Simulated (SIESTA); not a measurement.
**SIESTA run on CdSe (P6_3mc, 8 atoms in the cell): self-consistent single point**

Level of theory: GGA PBE, numerical atomic orbitals DZP, PseudoDojo PBE standard norm-conserving potentials (rewritten from UPF to PSML) run with SIESTA.

The input file:

```
# files in the folder: Cd.psml Se.psml (PseudoDojo PBE standard)
SystemName  CdSe
SystemLabel cdse

NumberOfAtoms                8
NumberOfSpecies              2
%block ChemicalSpeciesLabel
  1 48 Cd
  2 34 Se
%endblock ChemicalSpeciesLabel
LatticeConstant              1.0 Ang
%block LatticeVectors
     4.406777000    0.000000000    0.000000000
    -2.203389000    3.816381000    0.000000000
     0.000000000    0.000000000   14.426659000
%endblock LatticeVectors
AtomicCoordinatesFormat      Ang
%block AtomicCoordinatesAndAtomicSpecies
     0.000000000    0.000000000    0.000000000  1
     0.000000000    0.000000000    7.213329500  1
     2.203390537    1.272125728   10.822591049  1
    -0.000002537    2.544255272    3.609261549  1
     0.000000000    0.000000000   11.716755373  2
     0.000000000    0.000000000    4.503425873  2
     2.203390537    1.272125728    8.126392748  2
    -0.000002537    2.544255272    0.913063248  2
%endblock AtomicCoordinatesAndAtomicSpecies

XC.functional                GGA
XC.authors                   PBE
PAO.BasisSize                DZP
PAO.EnergyShift              0.01 Ry
MeshCutoff                   300 Ry
%block kgrid.MonkhorstPack
    4   0   0  0.0
    0   4   0  0.0
    0   0   1  0.0
%endblock kgrid.MonkhorstPack
OccupationFunction           FD
ElectronicTemperature        0.1 eV

MaxSCFIterations             150
SCF.Mixer.Method             Pulay
SCF.Mixer.Weight             0.2
SCF.Mixer.History            8
SCF.DM.Tolerance             1.0E-04
Diag.ParallelOverK           true
WriteForces                  true
Charge.Mulliken              end
```

The program printed (abridged):

```
reinit: Reading from file input.fdf

reinit: System Name: CdSe
reinit: System Label: cdse

coor:   Atomic-coordinates input format  =     Cartesian coordinates
coor:                                          (in Angstroms)

siesta: Atomic coordinates (Bohr) and species
siesta:      0.00000   0.00000   0.00000  1        1
siesta:      0.00000   0.00000  13.63122  1        2
siesta:      4.16380   2.40397  20.45173  1        3
siesta:     -0.00000   4.80795   6.82052  1        4
siesta:      0.00000   0.00000  22.14146  2        5
siesta:      0.00000   0.00000   8.51024  2        6
siesta:      4.16380   2.40397  15.35666  2        7
siesta:     -0.00000   4.80795   1.72544  2        8

siesta: System type = bulk

initatomlists: Number of atoms, orbitals, and projectors:      8   148   144

siesta: ******************** Simulation parameters ****************************
redata: Spin configuration                          = none
redata: Time-Reversal Symmetry                      = T
redata: Number of Atomic Species                    =        2
redata: Mesh Cutoff                                 =   300.0000 Ry
redata: Net charge of the system                    =     0.0000 |e|
redata: Min. number of SCF Iter                     =        0
redata: Max. number of SCF Iter                     =      150
redata: SCF convergence failure will abort job
redata: SCF mix quantity                            = Hamiltonian
redata: Mix DM or H after convergence               =   F
redata: Recompute H after scf cycle                 =   F
redata: Mix DM in first SCF step                    =   T
redata: No kicks to SCF
redata: DM Mixing Weight for Kicks                  =     0.5000
redata: Require Harris convergence for SCF          =   F
redata: Harris energy tolerance for SCF             =     0.000100 eV
redata: Require DM convergence for SCF              =   T
   [... lines left out ...]
diag: Parallel distribution                         =     1 x     1
diag: Used triangular part                          = Lower
diag: Absolute tolerance                            =  0.100E-15
diag: Orthogonalization factor                      =  0.100E-05
diag: Memory factor                                 =  1.0000

superc: Internal auxiliary supercell:     5 x     5 x     3  =      75
superc: Number of atoms, orbitals, and projectors:    600  11100  10800

                        Single-point calculation

superc: Internal auxiliary supercell:     5 x     5 x     3  =      75
superc: Number of atoms, orbitals, and projectors:    600  11100  10800

outcell: Unit cell vectors (Ang):
        4.406777    0.000000    0.000000
       -2.203389    3.816381    0.000000
        0.000000    0.000000   14.426659

outcell: Cell vector modules (Ang)   :    4.406777    4.406777   14.426659
outcell: Cell angles (23,13,12) (deg):     90.0000     90.0000    120.0000
outcell: Cell volume (Ang**3)        :    242.6267
new_DM -- step:     1
Initializing Density Matrix...

Attempting to read DM from file... Failed...
DM filled with atomic data:

InitMesh: MESH = 40 x 40 x 160 = 256000
InitMesh: Mesh cutoff (required, used) =   300.000   303.612 Ry

stepf: Fermi-Dirac step function
        iscf     Eharris(eV)        E_KS(eV)     FreeEng(eV)     dDmax    Ef(eV) dHmax(eV)
   scf:    1   -32243.907033   -32262.169138   -32262.171893  1.399128 -3.300238 12.445707
   scf:    2   -32277.094510   -32270.460242   -32270.463732  0.192424 -3.497162  6.374121
   scf:    3   -32274.325360   -32273.088801   -32273.097199  0.191744 -3.667400  0.866106
   scf:    4   -32272.692730   -32272.955700   -32272.963963  0.073271 -3.980745  1.669198
   scf:    5   -32273.177761   -32273.077821   -32273.085557  0.029364 -3.904542  0.795222
   scf:    6   -32273.130374   -32273.106764   -32273.114547  0.015363 -3.877708  0.374653
   scf:    7   -32273.119937   -32273.114888   -32273.122725  0.011658 -3.857321  0.059143
   scf:    8   -32273.115173   -32273.115077   -32273.122929  0.002001 -3.853901  0.004141
   scf:    9   -32273.115065   -32273.115072   -32273.122929  0.000239 -3.853170  0.004734
   scf:   10   -32273.115074   -32273.115073   -32273.122930  0.000085 -3.853343  0.002362
   scf:   11   -32273.115074   -32273.115074   -32273.122930  0.000083 -3.853495  0.000068
SCF Convergence by DM+H criterion
max |DM_out - DM_in|         :     0.0000834544
max |H_out - H_in|      (eV) :     0.0000680248
SCF cycle converged after 11 iterations

Using DM_out to compute the final energy and forces

siesta: E_KS(eV) =           -32273.1151

siesta: E_KS - E_eggbox =    -32273.1151

siesta: Atomic forces (eV/Ang):
     1   -0.000144    0.000084    0.005582
     2    0.000144   -0.000084    0.005582
     3   -0.000207    0.000120   -0.017250
     4    0.000207   -0.000120   -0.017250
     5    0.000144   -0.000084    0.108140
     6   -0.000144    0.000084    0.108140
     7   -0.000023    0.000014   -0.059177
     8    0.000023   -0.000014   -0.059177
   Tot    0.000000   -0.000000    0.074591
   Max    0.108140
   Res    0.035969    sqrt( Sum f_i^2 / 3N )
   Max    0.108140    constrained

Stress tensor Voigt[x,y,z,yz,xz,xy] (kbar):       17.42       18.22       23.12        0.00       -0.00        0.69
(Free)E + p*V (eV/cell)   -32276.0893
Target enthalpy (eV/cell)   -32273.1229

siesta: Program's energy decomposition (eV):
siesta: Ebs     =     -5201.562858
siesta: Eions   =     41290.229712
siesta: Ena     =      4202.759663
siesta: Ekin    =     15282.083109
siesta: Enl     =     -5345.982777
siesta: Eso     =         0.000000
siesta: Edftu   =         0.000000
siesta: DEna    =       150.961937
siesta: DUscf   =         4.308297
siesta: DUext   =         0.000000
siesta: Ex      =     -5000.430392
siesta: Ec      =      -276.585198
siesta: Exc     =     -5277.015590
siesta: Eharris =    -32273.115074
siesta: Etot    =    -32273.115074
siesta: FreeEng =    -32273.122930

siesta: Atomic forces (eV/Ang):
siesta:      1   -0.000144    0.000084    0.005582
siesta:      2    0.000144   -0.000084    0.005582
siesta:      3   -0.000207    0.000120   -0.017250
siesta:      4    0.000207   -0.000120   -0.017250
siesta:      5    0.000144   -0.000084    0.108140
siesta:      6   -0.000144    0.000084    0.108140
siesta:      7   -0.000023    0.000014   -0.059177
siesta:      8    0.000023   -0.000014   -0.059177
siesta: ----------------------------------------
   [... lines left out ...]
siesta: Cell volume =        242.626686 Ang**3
siesta:         -19.58817175        -20.84818209  kBar
   [... lines left out ...]

              0.104   0.077   0.089

Species: Se
Atom  Qatom  Qorb
               4s      4s      4py     4pz     4px     4py     4pz     4px
               3dxy    3dyz    3dz2    3dxz    3dx2-y2 4dxy    4dyz    4dz2
               4dxz    4dx2-y2
   5 16.259   1.683   0.084   1.379   1.379   1.379   0.059   0.058   0.059
              2.001   2.001   2.002   2.001   2.001   0.035   0.031   0.040

              0.031   0.035
   6 16.259   1.683   0.084   1.379   1.379   1.379   0.059   0.058   0.059
              2.001   2.001   2.002   2.001   2.001   0.035   0.031   0.040

              0.031   0.035
   7 16.269   1.676   0.087   1.393   1.385   1.393   0.052   0.052   0.052
              2.001   2.001   2.001   2.001   2.001   0.035   0.030   0.041

              0.030   0.035
   8 16.269   1.676   0.087   1.393   1.385   1.393   0.052   0.052   0.052
              2.001   2.001   2.001   2.001   2.001   0.035   0.030   0.041

              0.030   0.035

mulliken: Qtot =      144.000

Mulliken Atomic Populations:
Atom #   charge [q] valence [e]  Species
     1     0.270951   19.729049  Cd
     2     0.270951   19.729049  Cd
     3     0.256544   19.743456  Cd
     4     0.256544   19.743456  Cd
     5    -0.258709   16.258709  Se
     6    -0.258709   16.258709  Se
     7    -0.268786   16.268786  Se
     8    -0.268786   16.268786  Se
 Total    -0.000000
```

The run converged in 11 iterations.

The starting cell was generated: these elements placed on a structure prototype, without a prior relaxation; it need not be a known phase or ordering of this composition. Its lattice was rescaled by a random factor within 2.5 % of one. Values carry the incompleteness of an atom-centred basis.
